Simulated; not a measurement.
Input:

```
CdSe
1.0
    0.00000     3.25626     2.63048
    3.25626     0.00000     2.63048
    3.25626     3.25626     0.00000
Cd Se
1 1
Direct
  0.00000   0.00000   0.00000
  0.75000   0.75000   0.75000
```

All values below come from r2SCAN with spin-orbit coupling, rigid bands (plane waves, PAW). Condition of this run: uniaxial stress zz = 2 GPa (compression positive) (the target of the relaxation). How the cell was made: cell and atoms relaxed with r2SCAN, then loaded as said. The crystal is zinc blende, strongly flattened along z and widened in the plane, far beyond small linear strain, so its masses and gap aren't those of unstrained or lightly strained CdSe.

**Question.** Predict the hole conductivity mass (n e² τ/σ) at 300 K, by direction if it differs.

**Answer.** 0.75 (x), 0.75 (y), 0.185 (z) mₑ.

**Question.** What conductivity effective mass do dilute electrons have at 300 K?

**Answer.** 0.104 (x), 0.104 (y), 0.088 (z) mₑ.

**Question.** And the band gap?

**Answer.** 0.71 eV at this level; semilocal functionals usually fall short of the measured gap.

Rigid bands, one relaxation time for all states, no polarons.
